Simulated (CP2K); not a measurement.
Troubleshooting CP2K: a failed run on SiO2 (P6_422, 9 atoms in the cell). The aim is a self-consistent single point with DFT LDA (Pade form), GPW, DZVP-MOLOPT-SR-GTH basis, GTH-PADE potentials (GTH_POTENTIALS).

Cell that was meant: a = 4.9436 Å, b = 4.9436 Å, c = 5.4133 Å, α = 90.00°, β = 90.00°, γ = 120.00°.

Part of the input:

```
        METHOD BROYDEN_MIXING
        ALPHA 0.4
        NBUFFER 8
        BETA 0
      &END MIXING
      &SMEAR ON
        METHOD GAUSSIAN
```

Output (repeated stretches shortened):

```
 GLOBAL| Method name                                                        CP2K
 GLOBAL| Project name                                                        scf
 GLOBAL| Run type                                                   ENERGY_FORCE

 CELL| Volume [angstrom^3]:                                           114.574198
   [... lines left out ...]
 BRILLOUIN| K-point scheme                                        Monkhorst-Pack
 BRILLOUIN| K-Point grid                                             8    8    6
 BRILLOUIN| Gamma-centered k-point mesh                                     ON
 BRILLOUIN| K-point symmetry accuracy                               0.100000E-05
 BRILLOUIN| K-Point point group symmetrization                               OFF
 BRILLOUIN| Wavefunction type                                            COMPLEX
 BRILLOUIN| List of Kpoints [2 Pi/Bohr]                                      196
 BRILLOUIN| Number           Weight            X              Y              Z
 BRILLOUIN|     1           0.00521       -0.37500       -0.37500       -0.33333
 BRILLOUIN|     2           0.00521       -0.37500       -0.37500       -0.16667
 BRILLOUIN|     3           0.00521       -0.37500       -0.37500        0.00000
   [... 193 lines left out ...]
 *******************************************************************************

 *******************************************************************************
 *   ___                                                                       *
 *  /   \                                                                      *
 * [ABORT]                                                                     *
 *  \___/      Mixing employing the Kerker damping factor needs BETA /= 0.0    *
 *    |                                                                        *
 *  O/|                                                                        *
 * /| |                                                                        *
 * / \                                             qs_scf_initialization.F:740 *
 *******************************************************************************

 ===== Routine Calling Stack =====

            3 qs_energies
            2 qs_forces
            1 CP2K
Abort(1) on node 0 (rank 0 in comm 0): application called MPI_Abort(MPI_COMM_WORLD, 1) - process 0
```

Task: Read the log: what does the program object to, and what is the fix?

Result: The fault is a screening parameter of zero in the density mixing; here the program stops on it instead of giving results. To fix it, leave the parameter to its default or give it a positive value. The program stopped before any SCF iteration.

An input that runs soundly differs in these lines (not the only fix; some lines may just follow from the change or write a value another way):
```diff
-        BETA 0
+        BETA 1
```

With that input, the run converged in 14 iterations: free energy E − TS -2952.6086 eV; top of the valence band (on the code's own zero) 1.14 eV; gap on the k-point mesh 7.56 eV; pressure 11.87 GPa; largest force (vector length) 0.675 eV/Å (DFT LDA (Pade form), GPW, DZVP-MOLOPT-SR-GTH basis, GTH-PADE potentials (GTH_POTENTIALS)).

On the sound input: the starting cell comes from a database of computed structures (which also holds hypothetical and non-ambient phases and stackings), without a prior relaxation at this level. Its lattice was rescaled by a random factor within 2.5 % of one. Values carry the incompleteness of an atom-centred basis: the gap is well above what LDA gives for quartz-like SiO2 with a complete basis, as short-range functions describe the spread-out conduction-band edge poorly. With a pressure of about 12 GPa the cell is away from its equilibrium volume at this level.
